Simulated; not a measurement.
# HfC: response to strain

Base system: HfC in the rock salt structure (space group Fm-3m, No. 225; a = 4.651 Å; relaxed with 0.1 eV smearing). Axes: x, y, z lie along the cube axes.

Strains are applied to the cell and any free atomic positions relax; under biaxial strain the out-of-plane vector relaxes too.

Computed with Kohn–Sham DFT with the PBE functional, run with PAW and 420 eV plane waves, without spin-orbit coupling.

Notes on the quantities. energy relative to the base: free energy F; in-plane stress: mean in-plane stress (compression positive).

```csv
variant,ratio −ε⊥/ε∥,energy relative to the base,in-plane stress
base,–,0 meV/atom,–
"biaxial strain −2.50 %, plane normal [111], relaxed out of plane",0.52,+27 meV/atom,+14.2 GPa
"biaxial strain −2.08 %, plane normal [111], relaxed out of plane",0.52,+18 meV/atom,+11.7 GPa
"biaxial strain −1.67 %, plane normal [111], relaxed out of plane",0.52,+12 meV/atom,+9.2 GPa
"biaxial strain −1.25 %, plane normal [111], relaxed out of plane",0.52,+6.6 meV/atom,+6.8 GPa
"biaxial strain −0.83 %, plane normal [111], relaxed out of plane",0.52,+2.9 meV/atom,+4.5 GPa
"biaxial strain +1.25 %, plane normal [111], relaxed out of plane",0.51,+6.2 meV/atom,-6.2 GPa
"biaxial strain +1.67 %, plane normal [111], relaxed out of plane",0.52,…,…
"biaxial strain +2.08 %, plane normal [111], relaxed out of plane",0.52,+17 meV/atom,-10.0 GPa
"biaxial strain +2.50 %, plane normal [111], relaxed out of plane",0.52,+24 meV/atom,-11.9 GPa
```

**Question.** What belongs in the blanks?

**Answer.** 
- biaxial strain +1.67 %, plane normal [111], relaxed out of plane, energy relative to the base: +11 meV/atom
- biaxial strain +1.67 %, plane normal [111], relaxed out of plane, in-plane stress: -8.2 GPa

Stability against distortions was not tested. The final runs are not spin-polarised.
